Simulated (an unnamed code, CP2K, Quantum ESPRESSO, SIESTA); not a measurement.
# La2O3 (P1, 5 atoms in the cell) computed with different codes at matched settings

Self-consistent single point, at a second geometry (lattice scaled by 0.98). First geometry:

```yaml
crystal:
  lattice:
    - [3.93078, 0.00000, 0.00000]
    - [-1.96539, 3.40415, 0.00000]
    - [0.00000, 0.00000, 6.11195]
  atoms:
    - { symbol: La, position: [0.66591, 0.33555, 0.75713] }
    - { symbol: La, position: [0.32441, 0.65622, 0.24645] }
    - { symbol: O, position: [0.67295, 0.33600, 0.35145] }
    - { symbol: O, position: [0.33634, 0.67315, 0.64660] }
    - { symbol: O, position: [0.00038, 0.99908, 0.99837] }
```

Shared settings, as the unnamed code writes them: kpoints.mp_grid.grid = 6 6 4; scf.occupations.method = fermi_dirac; scf.occupations.width = 0.02 eV. Potentials and cutoffs stand in the table.

```csv
code,model,ΔF from the first geometry (meV/atom),pressure (GPa),largest force (eV/Å),gap on the mesh (eV),cutoff
Quantum ESPRESSO,"PBE, GBRV 1.5 ultrasoft (PBE) pseudopotentials",40.1,11.66,0.621,3.907,40 Ry
SIESTA,"GGA PBE, numerical atomic orbitals DZP, PseudoDojo PBE standard norm-conserving potentials (rewritten from UPF to PSML)",55.2,14.91,0.933,3.779,grid 350 Ry
unnamed code,"PBE, default PAW files",37.5,10.75,0.597,3.884,default
CP2K,"PBE, GPW, DZVP-MOLOPT-SR-GTH basis, GTH-PBE potentials (GTH_POTENTIALS)",49.2,13.39,–,3.856,grid 500 Ry
```

For the unnamed code (by 0.4 GPa) the energy change implies a higher mean pressure, against the two pressures, than for the other programs: a sign of finite-basis (Pulay) stress.

Size of the force on each atom (eV/Å): Sizes of forces hide their directions.

```json
[
 {"code": "Quantum ESPRESSO", "La1": "0.281", "La2": "0.621", "O3": "0.453", "O4": "0.189", "O5": "0.048"},
 {"code": "SIESTA", "La1": "0.438", "La2": "0.933", "O3": "0.772", "O4": "0.351", "O5": "0.068"},
 {"code": "unnamed code", "La1": "0.264", "La2": "0.597", "O3": "0.438", "O4": "0.185", "O5": "0.047"}
]
```

A dash marks a value that a program does not give, or that is left out as unsure.

Gaps are read on the mesh.

The spread over the programs that give each value: ΔF from the first geometry within 17.7 meV/atom; pressure within 4.16 GPa; largest force within 0.336 eV/Å; gap on the mesh within 0.128 eV.

SIESTA and CP2K use small atom-centred bases, whose incompleteness enters pressures, forces and empty levels differently from a plane-wave cutoff. The unnamed code's pressure is given at a fixed set of plane waves, as the other plane-wave codes print theirs; with its correction for the finite basis it is 11.20 GPa (the shift of 0.45 GPa shows how far the cutoff is from converged). In the pressure, SIESTA (by 3.71) and CP2K (by 2.19) lie more than 1 GPa from the median of the plane-wave programs. In the force vectors, SIESTA (by 0.335) lies more than 0.08 eV/Å from the median of the plane-wave programs.

The starting cell comes from a database of computed structures (which also holds hypothetical and non-ambient phases and stackings), without a prior relaxation at this level. Its atoms were displaced at random from the sites of space group no. 164. For this run, on top of that: lattice scaled by 0.98.

Keys are those of the unnamed code.
